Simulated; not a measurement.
# A computed series for BaZrO3: response to strain

Base system: BaZrO$_{3}$ in the cubic perovskite structure (space group Pm-3m, No. 221; a = 4.2272 Å). Axes: x, y, z lie along the cube axes.

Strains are applied to the cell and any free atomic positions relax; under stress the whole cell relaxes.

Method: PBE (PAW; 420 eV plane waves; no spin-orbit coupling).

Candidates:
(a) isotropic strain +3.52 %
(b) uniaxial strain ε_zz = −2.08 %
(c) tensor shear ε_xz = +0.82 %
(d) uniaxial stress, 2 GPa compression along x

For the base:

The smallest direct gap is 3.40 eV.

Task: Order them by smallest direct gap, highest first.

Result: (d) uniaxial stress, 2 GPa compression along x (3.37 eV), (b) uniaxial strain ε_zz = −2.08 % (3.34 eV), (c) tensor shear ε_xz = +0.82 % (3.32 eV), (a) isotropic strain +3.52 % (3.22 eV)

Stability under load was not tested beyond the relaxation.
